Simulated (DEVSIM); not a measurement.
Device: CdTe p-i-n diode, at 300 K.

```csv
layer (left to right),material,thickness (μm),Nd (cm⁻³),Na (cm⁻³),τn (s),τp (s)
1,CdTe,0.240,-,2e17,6.8e-8,6.8e-8
2,CdTe,0.640,3.2e12,-,6.8e-8,6.8e-8
3,CdTe,0.340,3.5e17,-,6.8e-8,6.8e-8
```

Left contact: ohmic. Right contact: ohmic. Voltage is applied to the left contact. Recombination: SRH at mid-gap. Mobility is μmin + (μ − μmin)/(1 + (N/Nref)^α).

The device is made up for the run: typed textbook-type constants, with dimensions and the other settings drawn at random. Values at 300 K.

| parameter | CdTe |
|---|---|
| gap (eV) | 1.5 |
| affinity (eV) | 4.28 |
| permittivity | 10.2 |
| Nc (cm⁻³) | 8e17 |
| Nv (cm⁻³) | 1.8e19 |
| μn (cm²/Vs) | 1000 |
| μp (cm²/Vs) | 80 |
| μn,min | 100 |
| μp,min | 10 |
| Nref,n | 1e17 |
| Nref,p | 1e17 |
| αn | 0.6 |
| αp | 0.6 |

Simulated with DEVSIM: 1D drift-diffusion, Boltzmann statistics, complete ionisation; no tunnelling, impact ionisation, image-force lowering or self-heating.

The minority lifetime in layer 2 was swept, all else fixed.

```
minority lifetime in layer 2 (s)  dark forward voltage at 1 A/cm² (V)
--------------------------------  -----------------------------------
2e-9                                                            1.090
6.8e-9                                                          1.092
2e-8                                                            1.093
6.8e-8                                                          1.094
2e-7                                                            1.096
6.8e-7                                                          1.096
2e-6                                                            1.097
```

From the first row to the last the dark forward voltage at 1 A/cm² goes from 1.090 to 1.097.
